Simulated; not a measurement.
The reference is P in the black-P type structure (space group Cmce, No. 64; a = 3.3224 Å, b = 10.1950 Å, c = 4.1630 Å; layered, stacked along the Cartesian y axis).

Level of theory: PBE-D3(BJ) (plane waves to 420 eV, PAW, scalar-relativistic without spin-orbit coupling).

Base values:

| Quantity | Result |
|---|---|
| Shortest interatomic distance | 2.227 Å |

One thing is altered: a free-standing slab of 2 layers (8 atoms, 4 a layer) is cut normal to the stacking axis, with 15 Å of vacuum and the in-plane cell relaxed.

Q: Estimate the effect on the gap character.

A: The gap character is direct at Γ.

Q: What happens to the valence-band top at Γ?

A: The valence-band top at Γ (three highest levels, from the VBM) amounts to 0.00, -0.99, -2.26 eV.

Q: Estimate the effect on the excess energy per area of both faces.

A: The excess energy per area of both faces (slab less bulk energy over the cell's area: twice a surface energy) is 0.6 J/m² (uncertain by up to 0.09 J/m²).

Q: What does the calculation give for the shortest interatomic distance after the change?

A: The shortest interatomic distance shrinks by 0.0068 Å (2.227 Å → 2.221 Å).

Slab and bulk use different k-meshes, which limits the precision of the excess energy. Stability against distortions was not tested. Labels are those of the standard path for the cell's own space group.

The program is an electronic-structure code.
